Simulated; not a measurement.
# Short convergence ladders for SrF2 (I4mm, 3 atoms in the cell)

```
CELL_PARAMETERS angstrom
      0.00000     2.88550     2.88550
      2.88550     0.00000     2.88550
      2.88550     2.88550     0.00000
ATOMIC_POSITIONS crystal
  Sr 0.00866 0.00866 0.99134
  F  0.25000 0.25000 0.25000
  F  0.75000 0.75000 0.75000
```

Base method: PBE, PAW files (plane waves).

Base settings: basis.ecutwfc = 30.9 Ry; kpoints.mp_grid.grid = 7 7 7; hamiltonian.xc = pbe; hamiltonian.pseudopotentials = {kind: paw} (the program's default PAW files); scf.occupations.method = fermi_dirac; scf.occupations.width = 0.0015 Ry.

The count of work is k-points × plane waves × bands × iterations; it is no time. 

**The cutoff for other potential files**

Level: DFT, PBE, plane waves, harder PAW files (source: dft).

In this ladder: hamiltonian.pseudopotentials = {kind: paw, source: dft}.

The second cell is the first with its lattice scaled by 0.98.

The mesh stays at the base's, so the ladder's end is converged at best in this setting alone.

The first pressure column holds the program's estimate of the finite-basis (Pulay) stress, which hides part of the cutoff error; the other is without it.

Only quantities that move along the ladder and can be compared are tabulated.

```csv
basis.ecutwfc,free energy less the last step's (meV/atom),energy of the compressed cell less the first (meV/atom),pressure (GPa),pressure without the Pulay estimate (GPa),largest difference of a force vector from the last step's (eV/Å),count of work / last
34.5 Ry,2143.94,28.82,3.90,-78.14,0.013,0.10
42.6 Ry,531.63,29.87,2.96,-23.95,0.002,0.14
54 Ry,57.40,34.62,3.28,-1.16,0.001,0.20
65.4 Ry,3.58,34.48,3.26,2.83,0.000,0.28
77.2 Ry,0.21,34.45,3.26,3.25,0.000,0.35
92.6 Ry,0.12,34.45,3.26,3.26,0.000,0.47
115.8 Ry,0.07,34.44,3.26,3.26,0.000,0.65
154.3 Ry,0.00,34.44,3.26,3.26,0.000,1.0
```

Coarsest basis.ecutwfc that holds the free energy within 1 meV/atom of the last step, with all finer ones: 77.2 Ry, at 0.35 of the last step's count of work; the step before is off by 3.6 meV/atom.

Coarsest basis.ecutwfc that holds the pressure within 0.2 GPa of the last step, with all finer ones: 54 Ry, at 0.20 of the last step's count of work; the step before is off by 0.30 GPa.

Coarsest basis.ecutwfc that holds the forces within 0.005 eV/Å of the last step, with all finer ones: 42.6 Ry, at 0.14 of the last step's count of work; the step before is off by 0.013 eV/Å.

The energy difference between the two cells stays within 1 meV/atom of the last step's from 54 Ry on, the total only from 77.2 Ry on: much of the error is common to both cells and cancels.

At the lowest cutoff the pressure without the Pulay estimate lies 81.4 GPa under the last step's, the usual sign of Pulay stress in an incomplete plane-wave basis.

**The density cutoff**

The second cell is the first with its lattice scaled by 0.98.

The mesh stays at the base's, so the ladder's end is converged at best in this setting alone.

Only quantities that move along the ladder and can be compared are tabulated.

```csv
basis.ecutrho_ratio,free energy less the last step's (meV/atom),energy of the compressed cell less the first (meV/atom),pressure (GPa)
2,-0.77,32.94,3.60
3,0.09,34.55,3.27
4,0.01,34.56,3.28
5,0.01,34.56,3.28
6,0.01,34.56,3.28
8,0.00,34.56,3.28
10,0.00,34.56,3.28
12,0.00,34.56,3.28
16,0.00,34.56,3.28
```

Coarsest basis.ecutrho_ratio that holds the pressure within 0.05 GPa of the last step, with all finer ones: 3; the step before is off by 0.32 GPa.

Coarsest basis.ecutrho_ratio that holds the energy of the compressed cell less the first within 1 meV/atom of the last step, with all finer ones: 3; the step before is off by 1.6 meV/atom.

Coarsest basis.ecutrho_ratio that holds the free energy within 0.5 meV/atom of the last step, with all finer ones: 3; the step before is off by 0.77 meV/atom.

**The relaxed cell against the cutoff**

On SrF₂ (Fm-3m, 3 atoms in the cell): atoms on their sites.

In this ladder: relax = cell and atoms.

The mesh stays at the base's, so the ladder's end is converged at best in this setting alone.

Only quantities that move along the ladder and can be compared are tabulated.

| basis.ecutwfc | relaxed volume (Å³/atom) | relaxation steps |
|---|---|---|
| 15.4 Ry | 16.515 | 32 |
| 18.4 Ry | 16.559 | 18 |
| 21.7 Ry | 16.649 | 14 |
| 26.1 Ry | 16.718 | 9 |
| 30.9 Ry | 16.744 | 7 |
| 37.1 Ry | 16.749 | 5 |
| 46.3 Ry | 16.744 | 5 |
| 61.7 Ry | 16.744 | 5 |

Coarsest basis.ecutwfc that holds the relaxed volume within 0.017 Å³/atom of the last step, with all finer ones: 30.9 Ry; the step before is off by 0.027 Å³/atom.

At the lowest cutoff the cell relaxes to a volume 1.4 % smaller than at the highest. The program relaxes on a stress corrected for the finite basis.

On the base run: the starting cell has typed, rounded lattice constants, without a prior relaxation at this level. Its lattice was rescaled by up to half a per cent. One atom was moved a little off its site on purpose.

Keys are those of the program.
